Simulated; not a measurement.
The starting structures come from a database of crystals and need not be the phases stable at ambient conditions.

 Where the default PAW files enter, the runs use the earlier of the program's two default sets.

```xyz
4
Lattice="3.9966 0.0000 0.0000 -1.9983 3.4612 0.0000 0.0000 0.0000 6.5868" Properties=species:S:1:pos:R:3 pbc="T T T"
Be     1.9983     1.1537     3.2962
Be     0.0000     2.3075     0.0028
Te     1.9983     1.1537     5.7606
Te     0.0000     2.3075     2.4672
```

Space group of this cell: P6_3mc, wurtzite. The cell is taken as given.

The current runs along the normal of the first two printed vectors, the (001) plane. All runs by the program, plane waves and PAW, without spin-orbit coupling; the base is r2SCAN.

| run | mean pressure (GPa) | gap (eV) | mid-gap κ (1/Å) |
|---|---|---|---|
| base | -0.4 | 2.59 | 0.174 |
| all lengths scaled by 0.98 | 3.6 | 2.47 | 0.174 |
| all lengths scaled by 1.02 | -3.4 | [?] | [?] |
| lda in place of r2scan | -3.5 | [?] | [?] |
| lengths across the current scaled by 0.98, ions clamped | 2.2 | [?] | [?] |
| lengths across the current scaled by 1.02, ions clamped | -2.4 | 2.59 | 0.179 |
| lengths along the current scaled by 0.97, ions clamped | 1.6 | 2.43 | 0.183 |
| lengths along the current scaled by 1.03, ions clamped | -1.9 | 2.70 | 0.163 |
| pbesol in place of r2scan | -2.0 | 2.17 | 0.158 |

### Question
What belongs in the gaps?

### Answer

- all lengths scaled by 1.02, gap (eV): 2.68
- all lengths scaled by 1.02, mid-gap κ (1/Å): 0.172
- lda in place of r2scan, gap (eV): 2.20
- lda in place of r2scan, mid-gap κ (1/Å): 0.159
- lengths across the current scaled by 0.98, ions clamped, gap (eV): 2.51
- lengths across the current scaled by 0.98, ions clamped, mid-gap κ (1/Å): 0.167
